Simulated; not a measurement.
**A computed series for Au: response to strain**

The reference is Au in the fcc (Cu type) structure (space group Fm-3m, No. 225; a = 4.125 Å; relaxed with 0.1 eV smearing).

Strains are applied to the cell and any free atomic positions relax.

Level of theory: DFT with r2SCAN, PAW potentials and a 500 eV plane-wave cutoff, no spin-orbit coupling.

Candidates:
(a) isotropic strain +0.50 %
(b) isotropic strain +2.00 %
(c) isotropic strain +1.00 %

Notes on the quantities. energy relative to the base: free energy F.

Problem. Estimate the energy of each relative to the base, in meV/atom, and list them lowest first.

Solution. (a) isotropic strain +0.50 % (+1.8 meV/atom), (c) isotropic strain +1.00 % (+7.2 meV/atom), (b) isotropic strain +2.00 % (+27 meV/atom)

Whether these cells are dynamically stable was not tested.
